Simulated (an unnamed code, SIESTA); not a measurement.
A SIESTA input for a self-consistent single point of a (111) slab of AlRu (cut from a parent of space group no. 221; 10 atoms in the cell) (DFT, LDA PW92, numerical atomic orbitals DZP, PseudoDojo LDA standard norm-conserving potentials (rewritten from UPF to PSML)):

```
# files in the folder: Al.psml Ru.psml (PseudoDojo LDA standard)
SystemName  AlRu
SystemLabel alru

NumberOfAtoms                10
NumberOfSpecies              2
%block ChemicalSpeciesLabel
  1 13 Al
  2 44 Ru
%endblock ChemicalSpeciesLabel
LatticeConstant              4.288753 Ang
%block LatticeVectors
     1.000000000    0.000000000    0.000000000
     0.499999883    0.866025392    0.000000000
     0.000000000    0.000000000    4.138452366
%endblock LatticeVectors
AtomicCoordinatesFormat      Fractional
%block AtomicCoordinatesAndAtomicSpecies
     0.528826000    0.860587000    0.330220000  1
     0.195493000    0.527253000    0.427235000  1
     0.862160000    0.193920000    0.524255000  1
     0.528826000    0.860587000    0.621270000  1
     0.195493000    0.527253000    0.718291000  1
     0.195493000    0.527253000    0.281709000  2
     0.862160000    0.193920000    0.378730000  2
     0.528826000    0.860587000    0.475745000  2
     0.195493000    0.527253000    0.572765000  2
     0.862160000    0.193920000    0.669780000  2
%endblock AtomicCoordinatesAndAtomicSpecies

XC.functional                LDA
XC.authors                   PW92
PAO.BasisSize                DZP
PAO.EnergyShift              0.01 Ry
MeshCutoff                   300 Ry
%block kgrid.MonkhorstPack
    6   0   0  0.0
    0   6   0  0.0
    0   0   1  0.0
%endblock kgrid.MonkhorstPack
OccupationFunction           FD
ElectronicTemperature        0.1 eV

MaxSCFIterations             150
SCF.Mixer.Method             Pulay
SCF.Mixer.Weight             0.25
SCF.Mixer.History            6
SCF.DM.Tolerance             1.0E-05
Diag.ParallelOverK           true
WriteForces                  true
Charge.Mulliken              end
```

Q: Translate this input to the unnamed code.

A: This is the input that was run; spellings and numerical settings could be chosen otherwise.

Unnamed-code input:
```yaml
# AlRu
crystal:
  lattice:
    - [4.288753, 0.000000, 0.000000]
    - [2.144376, 3.714169, 0.000000]
    - [0.000000, 0.000000, 17.748800]
  atoms:
    - { symbol: Al, position: [0.528826, 0.860587, 0.330220] }
    - { symbol: Al, position: [0.195493, 0.527253, 0.427235] }
    - { symbol: Al, position: [0.862160, 0.193920, 0.524255] }
    - { symbol: Al, position: [0.528826, 0.860587, 0.621270] }
    - { symbol: Al, position: [0.195493, 0.527253, 0.718291] }
    - { symbol: Ru, position: [0.195493, 0.527253, 0.281709] }
    - { symbol: Ru, position: [0.862160, 0.193920, 0.378730] }
    - { symbol: Ru, position: [0.528826, 0.860587, 0.475745] }
    - { symbol: Ru, position: [0.195493, 0.527253, 0.572765] }
    - { symbol: Ru, position: [0.862160, 0.193920, 0.669780] }
kpoints:
  mp_grid: { grid: [6, 6, 1] }
hamiltonian:
  xc: lda
  pseudopotentials: { paw: { folder: ./paw }, kind: paw }
scf:
  occupations: { method: fermi_dirac, width: 0.1 }
output:
  forces: true
  eigenvalues: true
  stress: true
```

Basis, cutoffs, solver keys and any potentials are the target program's own. This input uses DFT, LDA (PW92), plane waves, PAW files made with PBE. LDA parametrisations can differ slightly between programs.

The starting cell comes from a database of computed structures (which also holds hypothetical and non-ambient phases and stackings), without a prior relaxation at this level. The slab is cut from that crystal, and its faces are unrelaxed. Its lattice was rescaled in the plane by a random factor within 2.5 % of one.
